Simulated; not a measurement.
Consider the surface energy of the clean Si(100) slab in the (2×1) reconstruction with buckled dimers, the mean of its two faces. Reaction: 80 Si (diamond) → cell A.

Cell A: a slab of Si (diamond, Fd-3m) cut along (100), 80 atoms, rectangular cell of 3.87 × 7.74 Å (29.9 Å²), symmetry Pm within 0.02 Å, 53.1 Å thick under 16 Å of vacuum, in-plane vectors held at the crystal's; planes from bottom to top: Si × 2 | Si2 × 38 | Si × 2; the outermost two atoms on each face form one buckled Si–Si dimer per cell, all tilted the same way along a face, since alternating tilts don't fit in this cell; spin state with PBE: run without spin, k-point mesh 6×3×1.
```yaml
crystal:
  lattice:
    - [3.86787, 0.00000, 0.00000]
    - [0.00000, 7.73573, 0.00000]
    - [0.00000, 0.00000, 69.60224]
  atoms:
    - { symbol: Si, position: [0.00000, 0.06821, 0.88157] }
    - { symbol: Si, position: [0.00000, 0.34976, 0.87121] }
    - { symbol: Si, position: [0.50000, 0.01612, 0.86240] }
    - { symbol: Si, position: [0.50000, 0.49161, 0.86159] }
    - { symbol: Si, position: [0.50000, 0.24564, 0.84013] }
    - { symbol: Si, position: [0.50000, 0.75625, 0.84389] }
    - { symbol: Si, position: [0.00000, 0.25297, 0.82114] }
    - { symbol: Si, position: [0.00000, 0.75216, 0.82388] }
    - { symbol: Si, position: [0.00000, 0.50848, 0.80296] }
    - { symbol: Si, position: [0.00000, 0.99696, 0.80299] }
    - { symbol: Si, position: [0.50000, 0.50614, 0.78345] }
    - { symbol: Si, position: [0.50000, 0.99788, 0.78345] }
    - { symbol: Si, position: [0.50000, 0.75211, 0.76347] }
    - { symbol: Si, position: [0.50000, 0.25198, 0.76436] }
    - { symbol: Si, position: [0.00000, 0.75216, 0.74405] }
    - { symbol: Si, position: [0.00000, 0.25218, 0.74468] }
    - { symbol: Si, position: [0.00000, 0.00356, 0.72480] }
    - { symbol: Si, position: [0.00000, 0.50081, 0.72481] }
    - { symbol: Si, position: [0.50000, 0.00313, 0.70526] }
    - { symbol: Si, position: [0.50000, 0.50113, 0.70526] }
    - { symbol: Si, position: [0.50000, 0.25216, 0.68560] }
    - { symbol: Si, position: [0.50000, 0.75211, 0.68582] }
    - { symbol: Si, position: [0.00000, 0.25206, 0.66608] }
    - { symbol: Si, position: [0.00000, 0.75208, 0.66624] }
    - { symbol: Si, position: [0.00000, 0.50244, 0.64661] }
    - { symbol: Si, position: [0.00000, 0.00171, 0.64661] }
    - { symbol: Si, position: [0.50000, 0.50224, 0.62706] }
    - { symbol: Si, position: [0.50000, 0.00182, 0.62706] }
    - { symbol: Si, position: [0.50000, 0.75203, 0.60749] }
    - { symbol: Si, position: [0.50000, 0.25203, 0.60753] }
    - { symbol: Si, position: [0.00000, 0.75202, 0.58795] }
    - { symbol: Si, position: [0.00000, 0.25201, 0.58798] }
    - { symbol: Si, position: [0.00000, 0.00208, 0.56841] }
    - { symbol: Si, position: [0.00000, 0.50194, 0.56842] }
    - { symbol: Si, position: [0.50000, 0.00207, 0.54887] }
    - { symbol: Si, position: [0.50000, 0.50195, 0.54887] }
    - { symbol: Si, position: [0.50000, 0.25203, 0.52931] }
    - { symbol: Si, position: [0.50000, 0.75199, 0.52933] }
    - { symbol: Si, position: [0.00000, 0.25203, 0.50977] }
    - { symbol: Si, position: [0.00000, 0.75199, 0.50978] }
    - { symbol: Si, position: [0.00000, 0.50203, 0.49022] }
    - { symbol: Si, position: [0.00000, 0.00200, 0.49023] }
    - { symbol: Si, position: [0.50000, 0.50203, 0.47067] }
    - { symbol: Si, position: [0.50000, 0.00199, 0.47069] }
    - { symbol: Si, position: [0.50000, 0.75207, 0.45113] }
    - { symbol: Si, position: [0.50000, 0.25195, 0.45113] }
    - { symbol: Si, position: [0.00000, 0.75208, 0.43158] }
    - { symbol: Si, position: [0.00000, 0.25194, 0.43159] }
    - { symbol: Si, position: [0.00000, 0.00202, 0.41202] }
    - { symbol: Si, position: [0.00000, 0.50200, 0.41205] }
    - { symbol: Si, position: [0.50000, 0.00204, 0.39247] }
    - { symbol: Si, position: [0.50000, 0.50202, 0.39251] }
    - { symbol: Si, position: [0.50000, 0.25224, 0.37294] }
    - { symbol: Si, position: [0.50000, 0.75182, 0.37294] }
    - { symbol: Si, position: [0.00000, 0.25244, 0.35339] }
    - { symbol: Si, position: [0.00000, 0.75171, 0.35339] }
    - { symbol: Si, position: [0.00000, 0.50209, 0.33376] }
    - { symbol: Si, position: [0.00000, 0.00206, 0.33393] }
    - { symbol: Si, position: [0.50000, 0.50211, 0.31418] }
    - { symbol: Si, position: [0.50000, 0.00215, 0.31440] }
    - { symbol: Si, position: [0.50000, 0.75314, 0.29474] }
    - { symbol: Si, position: [0.50000, 0.25112, 0.29474] }
    - { symbol: Si, position: [0.00000, 0.75355, 0.27519] }
    - { symbol: Si, position: [0.00000, 0.25082, 0.27519] }
    - { symbol: Si, position: [0.00000, 0.00219, 0.25532] }
    - { symbol: Si, position: [0.00000, 0.50215, 0.25595] }
    - { symbol: Si, position: [0.50000, 0.00197, 0.23564] }
    - { symbol: Si, position: [0.50000, 0.50211, 0.23653] }
    - { symbol: Si, position: [0.50000, 0.25613, 0.21655] }
    - { symbol: Si, position: [0.50000, 0.74788, 0.21655] }
    - { symbol: Si, position: [0.00000, 0.25848, 0.19704] }
    - { symbol: Si, position: [0.00000, 0.74695, 0.19701] }
    - { symbol: Si, position: [0.00000, 0.50215, 0.17612] }
    - { symbol: Si, position: [0.00000, 0.00297, 0.17886] }
    - { symbol: Si, position: [0.50000, 0.50626, 0.15611] }
    - { symbol: Si, position: [0.50000, 0.99563, 0.15987] }
    - { symbol: Si, position: [0.50000, 0.76613, 0.13760] }
    - { symbol: Si, position: [0.50000, 0.24160, 0.13841] }
    - { symbol: Si, position: [0.00000, 0.81821, 0.11843] }
    - { symbol: Si, position: [0.00000, 0.09976, 0.12879] }
```

Reference: Si (diamond, Fd-3m), 4 atoms in the cell, the relaxed perfect crystal repeated, atoms not moved again, k-point mesh 6×3×8 on the run's own vectors.

Plane-wave PAW calculations with the program, its default PAW set, cutoff 420 eV, 500 eV for r2SCAN. The structures are at rest with PBE, within the held lattices; other levels are single points on them. HSE06 runs on coarser k-point meshes, mended by the PBE difference between the two meshes. Neutral cells; Fermi-Dirac smearing of at most 0.05 eV in the solids, energies taken to zero width. The lattices are those relaxed with PBE, so at other levels the solids can be strained, which adds to the spread. Larger cells are relaxed from a start prepared with the learned potential CHGNet, on a coarser mesh till forces fall under 0.03 eV/Å, which some starts already meet. A dispersion term (D3(BJ), or D4 for r2SCAN) was computed beside these levels and is taken off wherever the name lacks it. No zero-point or thermal terms. No structure search was made; lower ones may exist. No correction for cell size. Cell A has symmetry Pm within 0.02 Å and got no random move, so less symmetric positions, which may lie lower, weren't tried.

Q: What is the computed value (PBE)?

A: 1.28 J/m², for 80 Si (diamond) → cell A.

Q: List the value at the remaining levels and say how far they part.

A: 
```json
[
 {"Method": "r2SCAN", "value (J/m²)": "1.46", "less PBE": "0.18"},
 {"Method": "HSE06", "value (J/m²)": "1.44", "less PBE": "0.16"}
]
```

The levels shown span 0.18 J/m², from PBE (1.28) to r2SCAN (1.46).
